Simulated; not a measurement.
Starting structure for H on the 1x1 (111) surface of fcc Cu, one in a 2x2 cell, started at the site 'hollow Cu-Cu-Cu over Cu at depth 4.1 Å'.

```yaml
crystal:
  lattice:
    - [5.13360, 0.00000, 0.00000]
    - [-2.56680, 4.44582, 0.00000]
    - [0.00000, 0.00000, 25.50000]
  atoms:
    - { symbol: Cu, position: [0.16667, 0.33333, 0.37817] }
    - { symbol: Cu, position: [0.16667, 0.83333, 0.37817] }
    - { symbol: Cu, position: [0.66667, 0.33333, 0.37817] }
    - { symbol: Cu, position: [0.66667, 0.83333, 0.37817] }
    - { symbol: Cu, position: [0.33333, 0.16667, 0.45940] }
    - { symbol: Cu, position: [0.33333, 0.66667, 0.45940] }
    - { symbol: Cu, position: [0.83333, 0.16667, 0.45940] }
    - { symbol: Cu, position: [0.83333, 0.66667, 0.45940] }
    - { symbol: Cu, position: [0.00000, 0.00000, 0.54060] }
    - { symbol: Cu, position: [0.00000, 0.50000, 0.54060] }
    - { symbol: Cu, position: [0.50000, 0.00000, 0.54060] }
    - { symbol: Cu, position: [0.50000, 0.50000, 0.54060] }
    - { symbol: Cu, position: [0.16667, 0.33333, 0.62183] }
    - { symbol: Cu, position: [0.16667, 0.83333, 0.62183] }
    - { symbol: Cu, position: [0.66667, 0.33333, 0.62183] }
    - { symbol: Cu, position: [0.66667, 0.83333, 0.62183] }
    - { symbol: H, position: [0.33333, 0.16667, 0.65242] }
```

These are PBE (plane waves to 420 eV, PAW) values and carry that method's errors.

Model: 17-atom slab, 6.2 Å thick at the start under the adsorbate (thin: gaps and levels are the slab's own), 6x6x1 mesh, Fermi-Dirac 0.1 eV, dipole correction, 8 atoms held, the rest relaxed; held to the start's symmetry, so lower structures may exist; no spin, no spin-orbit, no U, no dispersion correction. Held atoms (counted from 1): 1, 2, 3, 4, 5, 6, 7, 8.

Task: Which atoms move most when this structure relaxes, how far, and what energy is gained?

Result: the energy falls by 0.057 eV. At the end it is bonded to 3 Cu. In PBE it is, or lies within 0.03 eV of, the lowest of the starts that converged. Moves over a fifth of the largest (Å, atoms counted from 1):

| atom | Δx | Δy | Δz |
|---|---|---|---|
| H17 | 0.00 | 0.00 | 0.18 |
| Cu10 | 0.00 | 0.00 | 0.07 |
| Cu13 | 0.00 | 0.00 | 0.05 |
| Cu14 | 0.00 | 0.00 | 0.05 |
| Cu15 | 0.00 | 0.00 | 0.05 |
| Cu16 | 0.00 | 0.00 | -0.05 |

Path of the relaxation:

| step | E − E_final (eV) | largest force component (eV/Å) |
|---|---|---|
| 1 | 0.057 | 0.512 |
| 2 | 0.023 | 0.292 |
| 3 | 0.000 | 0.046 |
| 4 | 0.000 | 0.018 |
